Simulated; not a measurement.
Starting geometry of a relaxation of a model of amorphous silicon carbide (Si₂₄C₄₀), as a machine-learned potential (CHGNet) and a short ab initio anneal left it, thermal displacements included (the thermostat lags, so the frame can be far hotter than the set 300 K). It is a model cell: composition and starting density were chosen by hand, and all elements were melted together.

```xyz
64
Lattice="8.8412 0.0000 0.0000 0.0000 8.8412 0.0000 0.0000 0.0000 8.8412" Properties=species:S:1:pos:R:3 pbc="T T T"
Si     2.1846     5.4712     0.8471
Si     4.4999     3.4917     1.7910
Si     3.0969     1.9439     4.7783
Si     8.8332     7.1879     8.5965
Si     0.2778     6.3330     5.5860
Si     7.0727     2.9040     6.8349
Si     2.9685     0.1222     1.8825
Si     0.8904     4.2380     7.9508
Si     5.4691     7.6135     4.1569
Si     6.2530     5.0474     0.4418
Si     5.1578     4.1596     4.4335
Si     2.9625     6.5271     3.8898
Si     7.8024     2.3779     3.8201
Si     4.3995     6.9290     1.1606
Si     5.4783     8.6640     7.7968
Si     2.2651     3.6452     2.8094
Si     1.4173     0.4284     4.3865
Si     0.5571     1.3764     1.3888
Si     4.8985     0.7124     5.4535
Si     6.6394     5.9470     6.6171
Si     8.5333     8.1429     2.8940
Si     0.0034     4.7315     2.1230
Si     7.2737     6.3164     3.7412
Si     8.0530     0.2649     6.1208
C      5.9702     2.4199     1.4609
C      4.7552     3.8933     6.9143
C      3.2024     1.4923     0.5400
C      0.9425     0.6249     7.0455
C      3.4149     4.0338     7.2215
C      5.9417     1.1428     0.7988
C      3.0232     3.0280     0.8712
C      6.8721     8.5730     0.6038
C      2.6273     3.9787     8.5192
C      4.4033     7.7122     6.4562
C      2.8657     8.0963     6.3166
C      2.0342     5.4573     2.6557
C      0.5028     1.5679     7.9607
C      8.4835     2.7719     8.0949
C      7.0921     4.3419     2.2187
C      8.0665     7.3361     6.7155
C      4.6005     0.8428     0.2612
C      7.4771     3.5082     5.1955
C      1.4913     5.1275     6.3185
C      3.8998     5.4629     5.1671
C      6.4243     1.1193     6.7050
C      5.9576     5.1392     2.8223
C      8.3918     0.5455     4.2381
C      0.3158     5.4363     0.4745
C      0.4666     2.9333     2.6890
C      7.9290     5.0392     5.1141
C      2.1743     7.7943     5.0192
C      2.7232     7.1458     0.5571
C      1.8040     7.6271     8.4547
C      6.0497     7.4167     0.3059
C      6.8606     2.7723     2.4255
C      1.9728     8.5456     7.4479
C      5.0417     6.5401     5.7310
C      8.2467     8.7594     1.0167
C      6.0122     4.3200     7.7022
C      4.0507     7.8932     2.9092
C      3.9919     2.8699     3.6594
C      4.7336     5.1416     1.5809
C      2.8290     4.8861     6.0837
C      1.4861     8.7612     2.5812
```

All values below come from PBE, scalar-relativistic without spin-orbit coupling (plane waves to 420 eV, PAW). Sampling: one k-point at (1/4, 1/4, 1/4); Fermi-Dirac width 0.05 eV; no spin polarisation. The cell may change its shape at fixed volume.

Bonds are counted up to Si-Si 2.66 Å, Si-C 2.28 Å, C-C 1.76 Å.

Question: What does the relaxation do?

Answer: The energy falls by 204 meV/atom in 20 steps, and the largest force component goes from 4.64 to 0.026 eV/Å. The run converged. Stress components of up to 0.6 GPa stay. Mean coordination at one set of cut-offs (metal atoms count anions alone where O, N, F or Cl are present): Si 4.54 to 4.75, C 3.52 to 3.60. A later run seeded with moments lost them.

Question: How do the atoms move (Å, apart from the cell's own change and a common shift)?

Answer: 
```
atom     dx     dy     dz
----  -----  -----  -----
C27    0.40   0.14   0.38
C30   -0.17  -0.35   0.36
C32   -0.25  -0.03   0.31
Si2    0.03  -0.37   0.10
C25    0.03  -0.30   0.23
C49    0.10  -0.12  -0.32
C34   -0.27   0.20  -0.07
Si13   0.33   0.02  -0.08
C51   -0.29  -0.17   0.01
C57   -0.23   0.21  -0.09
C61   -0.25   0.18  -0.02
C29    0.17   0.24   0.10
Si11  -0.21   0.08   0.21
C50   -0.24   0.16  -0.05
Si19   0.28   0.08  -0.01
C26    0.13   0.25   0.02
C36   -0.21  -0.17   0.06
C53    0.08   0.25  -0.01
C62    0.21  -0.13   0.11
Si16  -0.01  -0.18  -0.19
Si7    0.11  -0.21  -0.12
C58   -0.21  -0.15   0.04
C60    0.01  -0.25  -0.06
C64   -0.06   0.18  -0.16
Si3    0.17  -0.10   0.14
Si15  -0.24  -0.01   0.00
Si18  -0.03  -0.09  -0.21
Si9   -0.03   0.19  -0.11
C59    0.15   0.06  -0.14
C56   -0.04   0.08  -0.19
C38    0.13  -0.02  -0.17
Si5    0.17  -0.04   0.12
Si20  -0.03   0.08  -0.19
C52    0.13   0.10  -0.13
C44   -0.12   0.17   0.00
C63    0.06   0.09   0.17
Si23  -0.13   0.01  -0.15
C42    0.06   0.12  -0.12
C40    0.04  -0.09   0.15
Si12  -0.15  -0.03  -0.07
Si10   0.12   0.12   0.02
Si4    0.05   0.14   0.05
C35   -0.12  -0.03  -0.10
Si14   0.06  -0.14   0.05
C41   -0.05  -0.10   0.11
C33    0.11   0.05   0.08
Si1   -0.07   0.13   0.02
C37    0.06   0.04   0.12
C48    0.00   0.09  -0.11
C43    0.06  -0.04   0.11
Si17   0.02   0.03  -0.13
C54   -0.06  -0.11  -0.04
C28   -0.10   0.08   0.00
C45    0.05  -0.10   0.04
C31   -0.07  -0.06  -0.07
Si6    0.11   0.00   0.01
Si22   0.07  -0.05  -0.06
C55    0.09   0.00  -0.03
C46   -0.04  -0.07   0.05
C47    0.03   0.04   0.07
Si21   0.04   0.01  -0.08
Si24   0.03  -0.07   0.02
C39   -0.03  -0.04  -0.02
Si8    0.01  -0.02   0.02
```
